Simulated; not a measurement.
Band offset of AlN/GaN (001) on AlN by the potential line-up, from a (001) superlattice of 9 double layers of AlN and 11 of GaN (both in the zinc blende type), in-plane lattice that of AlN; the cell holds Al9N20Ga11 (AlN and GaN held in this type, which need not be the stable form). Offsets are the edge of GaN less that of AlN.

Levels used, each named beside its values: PBE (plane waves to 420 eV, PAW); HSE06 (plane waves to 420 eV, PAW). Geometries and values that name no level are of the first. Spin–orbit coupling is left out; PBE gaps are too small against experiment. Its k-point mesh 8×8×1, Fermi–Dirac width 0.01 eV. HSE06 ran on meshes of its own (6×6×5, 6×6×4); its edges and gaps are taken over the mesh and over extra points off it, mostly where PBE has its edges.

```json
[
 {"quantity (eV)": "valence edge over the bulk's mean potential (HSE06)", "AlN": "2.501", "GaN": "3.713"},
 {"quantity (eV)": "conduction edge over the same (HSE06)", "AlN": "7.031", "GaN": "6.587"}
]
```

In the superlattice the mean electrostatic potential energy in GaN lies -0.231 eV against that in AlN (PBE).

Q: Work out the offsets and the type of alignment.

A: Valence: 3.713 − (2.501) + (-0.231) = +0.98 eV. Conduction: 6.587 − (7.031) + (-0.231) = -0.67 eV. The junction is type I (straddling).
